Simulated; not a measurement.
PtCl2 (R-3m, No. 166)

The numbers are results of PBE0 (PAW), not measurements.

Settings: plane-wave cutoff 500 eV, 4×4×4 k mesh, gaussian smearing 0.02 eV, scalar-relativistic PAW data made under PBE.

The crystal is a packing of Pt6Cl12 clusters held together largely by dispersion. PBEsol was used without a dispersion correction, so the cell's shape and volume can be far from those of real PtCl2.

Cell: relaxed with PBEsol: a = 11.4634 Å, b = 11.4634 Å, c = 13.7240 Å, α = 90.00°, β = 90.00°, γ = 120.00°.

- band gap: 3.17 eV (on the SCF k mesh)

Note: cell and atoms aren't relaxed at this level (pressure 1.4 GPa).

Spin–orbit coupling is not included.

Static lattice: no zero-point or thermal effects.

The program is a code for electronic structure.
